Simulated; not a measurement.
Starting structure for Co on the 1x1 (110) surface of bcc W, one in a 2x2 cell, started at the site 'bridge W-W (span 3.2 Å)'.

```yaml
crystal:
  lattice:
    - [5.51535, 0.00000, 0.00000]
    - [-1.83845, 5.19992, 0.00000]
    - [0.00000, 0.00000, 26.00000]
  atoms:
    - { symbol: W, position: [0.25000, 0.25000, 0.37289] }
    - { symbol: W, position: [0.25000, 0.75000, 0.37289] }
    - { symbol: W, position: [0.75000, 0.25000, 0.37289] }
    - { symbol: W, position: [0.75000, 0.75000, 0.37289] }
    - { symbol: W, position: [0.00000, 0.00000, 0.45653] }
    - { symbol: W, position: [0.00000, 0.50000, 0.45653] }
    - { symbol: W, position: [0.50000, 0.00000, 0.45653] }
    - { symbol: W, position: [0.50000, 0.50000, 0.45653] }
    - { symbol: W, position: [0.25000, 0.25000, 0.54347] }
    - { symbol: W, position: [0.25000, 0.75000, 0.54347] }
    - { symbol: W, position: [0.75000, 0.25000, 0.54347] }
    - { symbol: W, position: [0.75000, 0.75000, 0.54347] }
    - { symbol: W, position: [0.00000, 0.00000, 0.62711] }
    - { symbol: W, position: [0.00000, 0.50000, 0.62711] }
    - { symbol: W, position: [0.50000, 0.00000, 0.62711] }
    - { symbol: W, position: [0.50000, 0.50000, 0.62711] }
    - { symbol: Co, position: [0.25000, 0.25000, 0.72327] }
```

Calculation: PBE (plane waves to 420 eV, PAW).

Set-up: 17 atoms, 6.6 Å thick at the start under the adsorbate (thin: gaps and levels are the slab's own); mesh 6x6x1; 0.1 eV smearing; dipole correction on; 8 atoms held, the rest relaxed; start symmetry kept, larger cells not searched; spin-polarised, no spin-orbit, no U, no dispersion correction. Held atoms (counted from 1): 1, 2, 3, 4, 5, 6, 7, 8.

### Question
Which atoms move most when this structure relaxes, how far, and what energy is gained?

### Answer
the energy falls by 1.79 eV. The run ends with a moment of 0.5 μB a cell. At the end it is bonded to 4 W. In PBE it is, or lies within 0.03 eV of, the lowest of the starts that converged. Moves over a fifth of the largest (Å, atoms counted from 1):

| atom | Δx | Δy | Δz |
|---|---|---|---|
| Co17 | 0.00 | 0.00 | -0.80 |

Path of the relaxation:

```
step  E − E_final (eV)  largest force component (eV/Å)
----  ----------------  ------------------------------
1                1.791                           2.763
2                1.081                           2.897
3                0.503                           2.308
4                0.138                           1.087
5                0.004                           0.178
6                0.000                           0.051
7                0.000                           0.008
```
